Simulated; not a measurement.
The parent structure is GaN in the wurtzite structure (space group P6_3mc, No. 186; a = 3.183 Å, c = 5.186 Å).

The change: every Ga is replaced by As; the structure is relaxed again.

Levels (PAW, earlier PAW set): PBEsol (420 eV, no SOC); r2SCAN (500 eV, without spin-orbit coupling); HSE06 (420 eV, scalar-relativistic without spin-orbit coupling); PBEsol+SOC (420 eV, with spin-orbit coupling).

At the geometry relaxed with PBEsol, these levels gave the following band gaps, in shuffled order: (a) 0.85 eV, (b) 0.44 eV, (c) 0.35 eV, (d) 0.39 eV.

### Question
Match each gap to its level.

### Answer
(a) HSE06; (b) r2SCAN; (c) PBEsol+SOC; (d) PBEsol.

Single points use the geometry relaxed with PBEsol. HSE06 was sampled on its mesh, a few special points and the semilocal edge points, so its gap is an upper bound. The spin-orbit shifts are approximate. No phonon test of stability was made. As relaxed here, AsN is a hypothetical phase, not in the database extracts checked. AsN changed shape or symmetry markedly on relaxing and may have left the parent's structure type.
